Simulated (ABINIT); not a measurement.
## Several settings converged on a (001) slab of KBr (cut from a parent of space group no. 225; 4 atoms in the cell)

```
CELL_PARAMETERS angstrom
      4.64357     0.00000     0.00000
     -4.64357     4.64357     0.00000
      0.00000     0.00000    17.28349
ATOMIC_POSITIONS crystal
  Br 0.00000 0.50000 0.59499
  Br 0.00000 0.00000 0.40501
  K  0.00000 0.00000 0.59499
  K  0.00000 0.50000 0.40501
```

Base method: PBE, norm-conserving pseudopotentials (PseudoDojo nc-sr-05 PBE standard) (plane waves; ABINIT).

Base settings: pseudos = [Br.upf, K.upf]; ecut = 37 Ha; occopt = 3; tsmear = 0.00036749 Ha; ngkpt = 3 3 1; nshiftk = 1; shiftk = 0 0 0; potentials = PseudoDojo nc-sr-05 PBE standard; nband = 22; kptopt = 1.

The count of work is k-points × plane waves × bands × iterations; it is no time. 

**The vacuum**

All steps have one k-point along the surface normal. That is enough for a thick vacuum, but too coarse for the shortest cells, so their rows mix the mesh's error with the interaction between slabs. At 3.0 Å the slabs are about as close as layers in the crystal and should bind, so the higher free energy there comes from the mesh and is no repulsion between slabs.

The mesh stays at the base's, so the ladder's end is converged at best in this setting alone.

Only quantities that move along the ladder and can be compared are tabulated.

| vacuum between outermost atoms (Å) | free energy less the last step's (meV/atom) | largest difference of a force vector from the last step's (eV/Å) | gap on the mesh (eV) | count of work / last |
|---|---|---|---|---|
| 3.0 | 145.12 | 0.519 | 4.506 | 0.073 |
| 5.0 | 0.44 | 0.036 | 4.048 | 0.11 |
| 7.0 | 0.11 | 0.003 | 4.116 | 0.15 |
| 14.0 | 0.00 | 0.000 | 4.382 | 1.00 |
| 30.0 | 0.00 | 0.000 | 4.388 | 1.0 |

Smallest vacuum between outermost atoms (Å) that holds the forces within 0.01 eV/Å of the last step, with all finer ones: 7.0, at 0.15 of the last step's count of work; the step before is off by 0.036 eV/Å.

Smallest vacuum between outermost atoms (Å) that holds the free energy within 0.5 meV/atom of the last step, with all finer ones: 5.0, at 0.11 of the last step's count of work; the step before is off by 150 meV/atom. The close match at 5.0 Å may owe to the mesh's error and the slabs' attraction cancelling, so it is no safe choice of vacuum.

Smallest vacuum between outermost atoms (Å) that holds the gap on the mesh within 0.02 eV of the last step, with all finer ones: 14.0; the step before is off by 0.27 eV.

**The k-point mesh**

Only quantities that move along the ladder and can be compared are tabulated.

```csv
ngkpt,free energy less the last step's (meV/atom),largest difference of a force vector from the last step's (eV/Å),gap on the mesh (eV),count of work / last
2 2 1,21.81,0.011,4.356,0.048
3 3 1,1.17,0.001,4.382,0.16
5 5 1,0.01,0.001,4.384,0.41
9 9 1,0.00,0.000,4.384,1.0
```

Coarsest ngkpt that holds the forces within 0.01 eV/Å of the last step, with all finer ones: 3 3 1, at 0.16 of the last step's count of work; the step before is off by 0.011 eV/Å.

Coarsest ngkpt that holds the free energy within 0.5 meV/atom of the last step, with all finer ones: 5 5 1, at 0.41 of the last step's count of work; the step before is off by 1.2 meV/atom.

**The plane-wave cutoff**

The mesh stays at the base's, so the ladder's end is converged at best in this setting alone.

Only quantities that move along the ladder and can be compared are tabulated.

```tsv
ecut	free energy less the last step's (meV/atom)	count of work / last
18 Ha	306.09	0.093
26 Ha	19.75	0.31
37 Ha	0.18	0.69
56 Ha	0.00	1.0
```

Coarsest ecut that holds the free energy within 2 meV/atom of the last step, with all finer ones: 37 Ha; the step before is off by 20 meV/atom.

On the base run: the starting cell has typed, rounded lattice constants, without a prior relaxation at this level. The slab is cut from that crystal, and its faces are unrelaxed. Its lattice was rescaled by up to half a per cent. Spin polarisation is off, though cut faces can carry moments; a gap of a slab can lie between surface states.

Left out of this page: 1 run of the series stopped by limits of time or memory.
